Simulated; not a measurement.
PBE against r2SCAN: Os, tensor shear ε_xz = −3.95 %

The parent structure is Os in the hcp (Mg type) structure (space group P6_3/mmc, No. 194; a = 2.754 Å, c = 4.347 Å; relaxed with 0.1 eV smearing). Axes: x lies along a and z along c of the hexagonal cell.

(Cell as relaxed with PBE.)

Levels (PAW): PBE (420 eV, no SOC); r2SCAN (500 eV, spin-orbit coupling left out).

Each level relaxes its own structure.

| base | PBE | r2SCAN |
|---|---|---|
| volume per atom | 14.28 Å³ | 14.02 Å³ |
| lattice parameter a | 2.754 Å | 2.738 Å |
| band gap | zero | zero |

Now apply this change: a pure shear with ε_xz = ε_zx = -0.0395, atoms relaxed at fixed cell.

| quantity | PBE | r2SCAN |
|---|---|---|
| stress (xx, yy, zz, yz, xz, xy; compression positive) | (1.7, 1.1, 4.5, 0.0, 19.0, 0.0) GPa | (1.8, 1.2, 4.7, 0.0, 20.4, 0.0) GPa |
| shortest interatomic distance | 2.613 Å | 2.596 Å |
| energy relative to the base (free energy F) | +69 meV/atom | +73 meV/atom |
| largest internal atomic displacement | 0.011 Å | 0.010 Å |

PBE's shortest interatomic distance lies 0.017 Å above r2SCAN's (0.7 %); PBE's energy relative to the base lies 3.6 meV/atom below r2SCAN's. Neither level is exact; r2SCAN is the comparison here, not a measurement.

The cells carry an imposed strain or load. Stability against distortions was not tested. The final runs are not spin-polarised.
